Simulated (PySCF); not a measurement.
PySCF 2.14.0, MP2 (frozen core)/cc-pvdz: Ca(Br)(OMe)(NH3)2 (C[O][Ca](<-[NH3])(<-[NH3])[Br]), 15 atoms. The geometry is a generated start, not checked to be a minimum at this level.

| Property | Value |
|---|---|
| task | mp2 |
| basis | cc-pvdz |
| two-electron scheme | exact four-centre integrals |
| frozen core | true |
| mf.init_guess | minao (default) |
| mf.DIIS | CDIIS (default) |
| mf.diis_space | 8 (default) |
| mf.conv_tol | 1e-09 (default) |
| basis functions (reference run) | 155 |

On 4 threads, 1 BLAS thread. Build: conda-forge: OpenMP (GNU), OpenBLAS with its own threads, libcint, Libxc. Single runs; times are not shown.

Values of mol.max_memory tried: 8000 MB, 4000 MB, 2000 MB, 1000 MB, 500 MB, 300 MB, 200 MB.

Problem. Which of these memory settings still run, and by which path?

Solution. It runs down to 200 MB, the lowest tried, with the same result. At 8000 MB: SCF integrals in memory, transformation in memory. From 500 MB down: direct SCF, transformation through a file.

```tsv
mol.max_memory	path	peak memory
8000 MB	SCF integrals in memory, transformation in memory	0.89 GiB
4000 MB	SCF integrals in memory, transformation in memory	0.88 GiB
2000 MB	SCF integrals in memory, transformation in memory	0.88 GiB
1000 MB	SCF integrals in memory, transformation in memory	0.88 GiB
500 MB	direct SCF, transformation through a file	0.67 GiB
300 MB	direct SCF, transformation through a file	0.67 GiB
200 MB	direct SCF, transformation through a file	0.67 GiB
```

Peak memory is the kernel's count for the largest process, libraries included and scratch files not. The peak passes the setting at 500 MB, 300 MB, 200 MB: it is no hard cap. MP2's transformation through a file may take 2000 MB even at lower settings.
